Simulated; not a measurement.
**W, response to strain**

Take W in the bcc (W type) structure (space group Im-3m, No. 229; a = 3.1838 Å; relaxed with 0.1 eV smearing) as the base. Axes: x, y, z lie along the cube axes.

Strains are applied to the cell and any free atomic positions relax; under biaxial strain the out-of-plane vector relaxes too.

Level of theory: plane-wave PAW DFT at the PBE level (unnamed code 420 eV), spin-orbit coupling left out.

Notes on the quantities. energy relative to the base: free energy F.

```csv
"biaxial strain, plane normal [001], relaxed out of plane (%)",energy relative to the base (meV/atom)
0,0.0
0.5,1.4
1,5.5
1.5,12.2
2,?
2.5,33.2
3,47.3
```

**Question.** Fit ΔE = Aε² + Bε³ (ε in %) to the rows shown and predict the withheld row.

**Answer.** Least squares on the printed values gives A = 5.60 and B = -0.11 meV/atom (largest residual 0.0 meV/atom); this predicts 21.5 meV/atom, and the run gives 21.5 meV/atom, in agreement.

No phonon test of stability was made. All final runs are without spin polarisation.
